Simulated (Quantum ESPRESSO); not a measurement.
**A self-consistent single point of In₂O₃ (Ia-3, 40 atoms in the cell) with Quantum ESPRESSO**

Computed with PBEsol, GBRV 1.5 ultrasoft (PBESOL) pseudopotentials (plane waves; Quantum ESPRESSO).

Input as run:

```fortran
&control
   calculation = 'scf'
   prefix = 'In2O3'
   outdir = './out'
   pseudo_dir = './'
   tprnfor = .true.
   tstress = .true.
/
&system
   ibrav = 3
   A = 10.17672000
   nat = 40
   ntyp = 2
   ecutwfc = 40
   ecutrho = 200
   occupations = 'fixed'
   nbnd = 178
/
&electrons
   conv_thr = 1e-10
/
ATOMIC_SPECIES
In   114.8180  in_pbesol_v1.4.uspp.F.UPF
O     15.9990  o_pbesol_v1.2.uspp.F.UPF
ATOMIC_POSITIONS angstrom
In   -5.08836000    0.34621201    2.54418000
In    0.00000000    4.74214799    2.54418000
In   -5.08836000    4.74214799   -2.54418000
In    0.00000000    0.34621201    7.63254000
In   -0.34621201    2.54418000    5.08836000
In   -4.74214799    2.54418000    0.00000000
In   -4.74214799   -2.54418000    5.08836000
In   -0.34621201    7.63254000    0.00000000
In   -2.54418000    5.08836000    0.34621201
In   -2.54418000    0.00000000    4.74214799
In    2.54418000    5.08836000    4.74214799
In   -7.63254000    0.00000000    0.34621201
In   -2.54418000    2.54418000   -2.54418000
In   -2.54418000   -2.54418000    2.54418000
In   -2.54418000    2.54418000    2.54418000
In    2.54418000    2.54418000    2.54418000
O    -3.96902257    3.88893178    1.57484742
O    -1.11933743    1.19942822    3.51351258
O    -6.20769743    3.88893178    3.51351258
O     1.11933743    1.19942822    1.57484742
O     1.11933743    6.28778822    3.51351258
O    -6.20769743   -1.19942822    1.57484742
O    -1.11933743    6.28778822    1.57484742
O    -3.96902257   -1.19942822    3.51351258
O    -3.88893178    1.57484742    3.96902257
O    -1.19942822    3.51351258    1.11933743
O    -3.88893178    3.51351258    6.20769743
O    -1.19942822    1.57484742   -1.11933743
O    -6.28778822    3.51351258   -1.11933743
O     1.19942822    1.57484742    6.20769743
O    -6.28778822    1.57484742    1.11933743
O     1.19942822    3.51351258    3.96902257
O    -1.57484742    3.96902257    3.88893178
O    -3.51351258    1.11933743    1.19942822
O    -3.51351258    6.20769743    3.88893178
O    -1.57484742   -1.11933743    1.19942822
O    -3.51351258   -1.11933743    6.28778822
O    -1.57484742    6.20769743   -1.19942822
O    -1.57484742    1.11933743    6.28778822
O    -3.51351258    3.96902257   -1.19942822
K_POINTS automatic
2 2 2  0 0 0
```

Output (repeated stretches shortened):

```
     G-vector sticks info
     --------------------
     sticks:   dense  smooth     PW     G-vecs:    dense   smooth      PW
     Sum        4163    3337    921               169567   121847   17789

     bravais-lattice index     =            3
     lattice parameter (alat)  =      19.2312  a.u.
     unit-cell volume          =    3556.2320 (a.u.)^3
     number of atoms/cell      =           40
     number of atomic types    =            2
     number of electrons       =       352.00
     number of Kohn-Sham states=          178
     kinetic-energy cutoff     =      40.0000  Ry
     charge density cutoff     =     200.0000  Ry
     scf convergence threshold =      1.0E-10
     mixing beta               =       0.7000
     number of iterations used =            8  plain     mixing
     Exchange-correlation= SLA  PW   PSX  PSC
                           (   1   4  10   8   0   0   0)

     crystal axes: (cart. coord. in units of alat)
               a(1) = (   0.500000   0.500000   0.500000 )
               a(2) = (  -0.500000   0.500000   0.500000 )
               a(3) = (  -0.500000  -0.500000   0.500000 )

     reciprocal axes: (cart. coord. in units 2 pi/alat)
               b(1) = (  1.000000  0.000000  1.000000 )
               b(2) = ( -1.000000  1.000000  0.000000 )
               b(3) = (  0.000000 -1.000000  1.000000 )

     ./in_pbesol_v1.4.uspp.F.UPF
     Pseudo is Ultrasoft + core correction, Zval = 13.0
     Using radial grid of  889 points,  6 beta functions with:
     Q(r) pseudized with  6 coefficients,  rinner =    1.400   1.400   1.400
                                                       1.400   1.400

     ./o_pbesol_v1.2.uspp.F.UPF
     Pseudo is Ultrasoft + core correction, Zval =  6.0
     Using radial grid of  737 points,  5 beta functions with:
     Q(r) pseudized with  8 coefficients,  rinner =    0.900   0.900   0.900
                                                       0.900   0.900

     atomic species   valence    mass     pseudopotential
     In               13.00   114.81800     In( 1.00)
     O                 6.00    15.99900     O ( 1.00)

     24 Sym. Ops., with inversion, found (18 have fractional translation)

   Cartesian axes

     site n.     atom                  positions (alat units)
         1        In     tau(   1) = (  -0.5000000   0.0340200   0.2500000  )
         2        In     tau(   2) = (   0.0000000   0.4659800   0.2500000  )
         3        In     tau(   3) = (  -0.5000000   0.4659800  -0.2500000  )
         4        In     tau(   4) = (   0.0000000   0.0340200   0.7500000  )
         5        In     tau(   5) = (  -0.0340200   0.2500000   0.5000000  )
         6        In     tau(   6) = (  -0.4659800   0.2500000   0.0000000  )
   [... 29 lines left out ...]
        36        O      tau(  36) = (  -0.1547500  -0.1099900   0.1178600  )
        37        O      tau(  37) = (  -0.3452500  -0.1099900   0.6178600  )
        38        O      tau(  38) = (  -0.1547500   0.6099900  -0.1178600  )
        39        O      tau(  39) = (  -0.1547500   0.1099900   0.6178600  )
        40        O      tau(  40) = (  -0.3452500   0.3900100  -0.1178600  )

     number of k points=     3
                       cart. coord. in units 2pi/alat
        k(    1) = (   0.0000000   0.0000000   0.0000000), wk =   0.2500000
        k(    2) = (   0.0000000   0.5000000  -0.5000000), wk =   1.5000000
        k(    3) = (   0.0000000   0.0000000  -1.0000000), wk =   0.2500000

     Dense  grid:   169567 G-vectors     FFT dimensions: (  80,  80,  80)

     Smooth grid:   121847 G-vectors     FFT dimensions: (  72,  72,  72)

     Initial potential from superposition of free atoms

     starting charge     328.0000, renormalised to     352.0000

     Self-consistent Calculation

     iteration #  1     ecut=    40.00 Ry     beta= 0.70
     Davidson diagonalization with overlap
     ethr =  1.00E-02,  avg # of iterations =  2.0

     total energy              =   -2896.89924387 Ry
     estimated scf accuracy    <      19.80245767 Ry

     iteration #  2     ecut=    40.00 Ry     beta= 0.70
     Davidson diagonalization with overlap
     ethr =  5.63E-03,  avg # of iterations =  3.0

     total energy              =   -2902.95896579 Ry
     estimated scf accuracy    <      12.18250461 Ry

     iteration #  3     ecut=    40.00 Ry     beta= 0.70
     Davidson diagonalization with overlap
     ethr =  3.46E-03,  avg # of iterations =  3.0

     total energy              =   -2905.71344839 Ry
     estimated scf accuracy    <       0.43751546 Ry

   [... 8 blocks of this kind left out ...]

     iteration # 12     ecut=    40.00 Ry     beta= 0.70
     Davidson diagonalization with overlap
     ethr =  4.67E-13,  avg # of iterations =  2.3

     total energy              =   -2905.79499028 Ry
     estimated scf accuracy    <          3.5E-10 Ry

     iteration # 13     ecut=    40.00 Ry     beta= 0.70
     Davidson diagonalization with overlap
     ethr =  1.01E-13,  avg # of iterations =  3.3

     End of self-consistent calculation

          k = 0.0000 0.0000 0.0000 ( 15299 PWs)   bands (ev):

    -9.2233  -8.6017  -8.6017  -8.5287  -8.5287  -8.5287  -8.4675  -8.4675
    -8.4675  -8.4386  -8.4386  -8.4386  -8.2066  -8.2066  -8.2066  -8.1970
    -8.1970  -8.1280  -8.1280  -8.1280  -8.0641  -8.0641  -8.0641  -7.8381
   [... 20 lines left out ...]

          k = 0.0000 0.5000-0.5000 ( 15216 PWs)   bands (ev):

    -8.9632  -8.9632  -8.6708  -8.6708  -8.5816  -8.5816  -8.4249  -8.4249
    -8.3842  -8.3842  -8.3049  -8.3049  -8.2730  -8.2730  -8.2132  -8.2132
    -8.1449  -8.1449  -8.1300  -8.1300  -8.0505  -8.0505  -7.9430  -7.9430
   [... 20 lines left out ...]

          k = 0.0000 0.0000-1.0000 ( 15252 PWs)   bands (ev):

    -8.7830  -8.7830  -8.7830  -8.6756  -8.6756  -8.6756  -8.5211  -8.5211
    -8.5211  -8.5106  -8.2268  -8.2268  -8.2075  -8.2075  -8.2075  -8.2066
    -8.2066  -8.1028  -8.1028  -8.1028  -7.9844  -7.9805  -7.9805  -7.9805
   [... 20 lines left out ...]

     highest occupied, lowest unoccupied level (ev):     8.4169    9.4346

!    total energy              =   -2905.79499028 Ry
     estimated scf accuracy    <          7.8E-13 Ry

     The total energy is the sum of the following terms:
     one-electron contribution =    -778.12082639 Ry
     hartree contribution      =     686.77221092 Ry
     xc contribution           =    -773.71071865 Ry
     ewald contribution        =   -2040.73565616 Ry

     convergence has been achieved in  13 iterations

     Forces acting on atoms (cartesian axes, Ry/au):

     atom    1 type  1   force =     0.00000000    0.00074447    0.00000000
     atom    2 type  1   force =     0.00000000   -0.00074447   -0.00000000
     atom    3 type  1   force =     0.00000000   -0.00074447   -0.00000000
     atom    4 type  1   force =     0.00000000    0.00074447   -0.00000000
     atom    5 type  1   force =    -0.00074447    0.00000000   -0.00000000
     atom    6 type  1   force =     0.00074447    0.00000000    0.00000000
   [... 29 lines left out ...]
     atom   36 type  2   force =     0.00142703   -0.00089152   -0.00066525
     atom   37 type  2   force =    -0.00142703   -0.00089152   -0.00066525
     atom   38 type  2   force =     0.00142703    0.00089152    0.00066525
     atom   39 type  2   force =     0.00142703    0.00089152   -0.00066525
     atom   40 type  2   force =    -0.00142703   -0.00089152    0.00066525

     Total force =     0.009232     Total SCF correction =     0.000002

          total   stress  (Ry/bohr**3)                   (kbar)     P=      -25.33
  -0.00017217   0.00000000  -0.00000000          -25.33        0.00       -0.00
   0.00000000  -0.00017217   0.00000000            0.00      -25.33        0.00
  -0.00000000   0.00000000  -0.00017217           -0.00        0.00      -25.33

   JOB DONE.
```

The run converged in 13 iterations.

The starting cell comes from a database of computed structures (which also holds hypothetical and non-ambient phases and stackings), without a prior relaxation at this level.

Cost on one core of a shared machine: roughly 10 min.
